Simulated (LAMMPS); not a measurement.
MD of CeO2 (fluorite) with 30 % of Ce sites Yb and O vacancies that balance the charge (Ce180Yb76O474), at zero pressure over temperature, 730 atoms; each row names its start.

Level of theory: classical MD, Buckingham potential of Lewis and Catlow, J. Phys. C 18, 1149 (1985), first set, used with rigid ions (no shells), PPPM sums, short-range terms cut at 10 Å, modified for these runs by an r^-4 repulsive force inside the short-range force's maximum (LAMMPS).

| T (K), start | state | volume | enthalpy | first peak of g(r), Ce-O | coordination number of Ce by O | D(O) |
|---|---|---|---|---|---|---|
| 1200, crystal | crystal in place, with slow hops of O within 100 ps | 14.244 ± 0.003 Å³/atom | -32.1104 ± 0.0007 eV/atom | 2.23 Å, height 5.4 | 7.41 (counted to 3.46 Å) | - |
| 1500, crystal | superionic: O diffuses in a host lattice that stays in place | 14.365 ± 0.003 Å³/atom | -32.027 ± 0.001 eV/atom | 2.22 Å, height 5.3 | 7.43 (counted to 3.50 Å) | (1.60 ± 0.08) × 10^-6 cm²/s |
| 2000, crystal | superionic: O diffuses in a host lattice that stays in place | 14.557 ± 0.004 Å³/atom | -31.8839 ± 0.0007 eV/atom | 2.20 Å, height 4.7 | 7.43 (counted to 3.46 Å) | (4.1 ± 0.2) × 10^-6 cm²/s |
| 2500, crystal | superionic: O diffuses in a host lattice that stays in place | 14.753 ± 0.002 Å³/atom | -31.748 ± 0.001 eV/atom | 2.19 Å, height 4.3 | - | (8.9 ± 0.6) × 10^-6 cm²/s |

Caution: the potential ionic pair potential lewis1985a is fitted to static crystal properties with a polarisable anion, which is rigid here.

Caution: the random arrangement on this lattice is imposed, and need not be a phase that exists in equilibrium. Each temperature has its own random arrangement, so part of the differences between rows can come from it, which the ± values leave out.

Caution (rows 1500, crystal; 2000, crystal; 2500, crystal): a run this short can hold a crystal over, or a liquid under, the potential's own melting point, which these runs don't give.

Estimate the activation energy of O diffusion in the solid. About 0.55 eV from the slope of ln D against 1/T over 1500 to 2500 K, where the host lattice stays in place.

States go by the mean squared displacement: a species diffuses where it passes 1.5 Å², still rises and gives D over 1e-6 cm²/s; a crystal has left its structure where atoms lie 0.35 Å off their sites on average or a cubic box changes its shape by 3 %, or the axial ratios of another lie 8 % off the starting cell's, which the potential's own relaxation can also do.

Errors of D are the spread over four groups of atoms in one short run; a floor of about 5 %, a picked value, is safer.

The ± values are statistical; the model's systematic error is not in them.
